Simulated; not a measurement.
# Rock-salt LaN

All values below come from r²SCAN (PAW).

Settings: plane-wave cutoff 500 eV, 14×14×14 k mesh, Fermi–Dirac smearing 0.05 eV, scalar-relativistic PAW data made under PBE.

Cell (relaxed at this level):

LaN has the cubic space group Fm-3m (No. 225), the rock salt structure, Pearson symbol cF8. Cell: a = b = c = 5.305 Å, α = β = γ = 90.00°. La on 4a is coordinated by 6 N at 2.652 Å (octahedral). N on 4b is coordinated by 6 La at 2.652 Å (octahedral). (Neighbours: up to the widest gap in distance over summed covalent radii, below 1.35, at either atom; cation-cation and far metal-metal contacts left out.)
(The calculation used a cell of 2 atoms; values per cell refer to that cell.)

```json
{
 "band_gap": "0.21 eV (on the SCF k mesh)"
}
```

Spin–orbit coupling is not included.

Computing time: very roughly 40 core-seconds.
